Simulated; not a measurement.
Slabs of growing thickness of the unreconstructed (111) surface of silicon, an ideal cut (the real face may reconstruct), cut through 1 bonds a cell: one cell (area 12.956 Å²), one k-mesh (8x8x1), Fermi-Dirac smearing 0.025 eV, no spin, all atoms relaxed, both faces alike. ε = E − N × (-635.67 eV), an offset taken to keep the numbers short.

Calculation: PBE (plane waves to 420 eV, PAW).

```json
[
 {"atoms N": "6", "ε (eV)": "1.547", "work function (eV)": "4.83"},
 {"atoms N": "8", "ε (eV)": "1.411", "work function (eV)": "4.67"},
 {"atoms N": "10", "ε (eV)": "1.151", "work function (eV)": "4.60"},
 {"atoms N": "12", "ε (eV)": "0.865", "work function (eV)": "4.58"},
 {"atoms N": "14", "ε (eV)": "0.578", "work function (eV)": "4.59"},
 {"atoms N": "18", "ε (eV)": "?", "work function (eV)": "4.59"}
]
```

Task: Fit ε = 2Aγ + N δ to the rows given, find the surface energy γ and predict ε for the thickest slab.

Result: Least squares gives δ = -0.1242 eV an atom and an intercept of 2.352 eV, so γ = 2.352/(2 × 12.956) eV/Å² × 16.02 = 1.45 J/m². For N = 18: 2.352 + 18 × (-0.1242) = 0.116 eV; the run gave 0.017 eV, 0.099 eV from the prediction. Against a separate bulk run in a cell laid along the same planes the thickest slab gives γ = 1.55 J/m². The fit's γ is too low because the thinnest slab isn't yet on the straight line: from 6 to 8 atoms ε falls far less than in the later steps, which makes the fitted slope too shallow and the intercept too small.

Left out: N = 4 (under 5 Å).
